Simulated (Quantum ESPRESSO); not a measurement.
Quantum ESPRESSO 7.5 runs on several systems. Levels: (1) DFT, PBE, plane waves, SSSP 1.1.2 efficiency PBE; (2) DFT, PBE, plane waves, PseudoDojo 0.5 standard norm-conserving PBE (local tails restored to the Coulomb form). Common settings: task = scf, tprnfor = true, tstress = false, diagonalization = david (default), mixing_mode = plain (default), mixing_beta = 0.7 (default), mixing_ndim = 8 (default).

One run each, counts alone.

| no. | system | kind | level | k_points | ecutwfc | ecutrho | occupations | k-points computed | bands | electrons | layout | SCF iterations |
|---|---|---|---|---|---|---|---|---|---|---|---|---|
| 1 | diamond-structure Si with 4 As on Si sites (Si12As4), unrelaxed at the host's lattice constant, 16 atoms | compound, bulk | (1) | 2×2×2 | 45 Ry | 360 Ry | smearing | 6 | 41 | 68 | 8 ranks | 13 |
| 2 | Al(111) slab of 3 layers, 1x1, atoms displaced, unrelaxed, 3 atoms | metal, slab or sheet | (1) | 16×16×1 | 45 Ry | 360 Ry | smearing | 130 | 9 | 9 | 8 ranks | 11 |
| 3 | hcp Mg, atoms displaced (Mg8), 8 atoms | metal, bulk | (1) | 4×4×4 | 45 Ry | 360 Ry | smearing | 36 | 12 | 16 | 8 ranks | 11 |
| 4 | cubic fluorite ZrO2 (Zr2O4), 6 atoms | compound, bulk | (2) | 7×7×7 | 84 Ry | 336 Ry | fixed | 44 | 24 | 48 | 8 ranks | 15 |
| 5 | Pt(111) slab of 3 layers, 1x1, atoms displaced, unrelaxed, 3 atoms | metal, slab or sheet | (2) | 6×6×1 | 84 Ry | 336 Ry | smearing | 20 | 32 | 54 | 8 ranks | 15 |
| 6 | fcc Cu, 2 atoms | metal, bulk | (1) | 14×14×14 | 45 Ry | 360 Ry | smearing | 288 | 23 | 38 | 8 ranks | 16 |
| 7 | fluorite CaF2, atoms displaced (Ca2F4), 6 atoms | compound, bulk | (2) | 3×5×5 | 84 Ry | 336 Ry | fixed | 92 | 24 | 48 | 8 ranks | 11 |
| 8 | Au(111) slab of 5 layers, 1x1 (Au5), unrelaxed, 5 atoms | metal, slab or sheet | (2) | 5×5×1 | 76 Ry | 304 Ry | smearing | 5 | 58 | 95 | 8 ranks | 11 |

Changes, each made alone in every run:
A. diagonalization: david (default) → rmm-davidson; diago_rmm_conv: false (default) → true
B. diagonalization: david (default) → rmm-davidson

### Question
For which of these systems does each change cut the SCF iterations by over a quarter (and by three or more), and for which does it raise them so?

### Answer
- A helps for no system and costs for 3, 4, 7; within the bar: 1, 2, 5, 6, 8. Ratios by kind (compound, bulk: 0.92 to 1.7; metal, slab or sheet: 1.1 to 1.2; metal, bulk: 1.2 to 1.7).
- B helps for no system and costs for 4, 7; within the bar: 1, 2, 3, 5, 6, 8. Ratios by kind (compound, bulk: 0.92 to 2.5; metal, slab or sheet: 1.1 to 1.2; metal, bulk: 0.82 to 1.2).

```
no.  before  A (ratio)  B (ratio)
---  ------  ---------  ---------
1        13  12 (0.92)  12 (0.92)
2        11   13 (1.2)   13 (1.2)
3        11   19 (1.7)   9 (0.82)
4        15   25 (1.7)   37 (2.5)
5        15   16 (1.1)   16 (1.1)
6        16   20 (1.2)   20 (1.2)
7        11   14 (1.3)   16 (1.5)
8        11   12 (1.1)   12 (1.1)
```

Pairs with a ratio agree in their result (bars such as 1.0 meV/atom in energy, 10 meV/Å in forces (largest component)). An iteration's cost differs between solvers, so these counts don't give the time.
